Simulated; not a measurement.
Functionals compared on H on the unreconstructed (001) surface of TiAl3 (top plane 2 Al), one in a 2x2 cell, started at the site 'top Al', in the program (plane waves, PAW). The structure was relaxed with PBE; the other rows are single points on it, each with its references at the same level. Cutoff 420 eV (500 eV for r2SCAN).

Slab: 41 atoms, 8.4 Å thick at the start under the adsorbate (thin: gaps and levels are the slab's own); k 4x4x1, smearing 0.1 eV, dipole-corrected; 16 atoms held, the rest relaxed; held to the start's symmetry, so lower structures may exist; no spin, no spin-orbit, no U, no dispersion correction.

```csv
functional,adsorption energy against half an H2 molecule (eV),work function of the top face (eV),change of the work function (eV),rough cost of the single point
PBE,0.02,4.55,0.29,–
RPBE,0.08,4.48,0.30,roughly 90 core-seconds
r2SCAN,-0.02,4.60,0.32,around 2.7 core-minutes (rough)
```

The program is an electronic-structure code.
